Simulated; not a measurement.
**ZnGeP2, point defects**

Start from a 24-atom supercell of ZnGeP$_{2}$ in the chalcopyrite structure (space group I-42d, No. 122; a = 5.424 Å, c = 10.709 Å) at its relaxed geometry.

One neutral defect a cell, atoms relaxed at fixed cell.

The values are results of an electronic-structure code, PBEsol, PAW, cutoff 420 eV, without spin-orbit coupling, not measurements.

| change | pressure | largest displacement of a host atom from its site in the perfect cell |
|---|---|---|
| perfect supercell | 0.0 GPa | – |
| Zn vacancy | -2.6 GPa | 0.28 Å |
| Zn on a Ge site (antisite) | -0.4 GPa | 0.06 Å |
| P on a Zn site (antisite) | 0.7 GPa | 0.28 Å |

Other magnetic orders, which the real material may have, were not ruled out. The cell is small, so the values are those of an ordered compound at a high defect concentration; dilute-limit values will differ. The mesh was chosen for an insulator and is coarse for the gapless case. Seeded moments were not kept for Zn vacancy, Zn on a Ge site (antisite) and P on a Zn site (antisite).
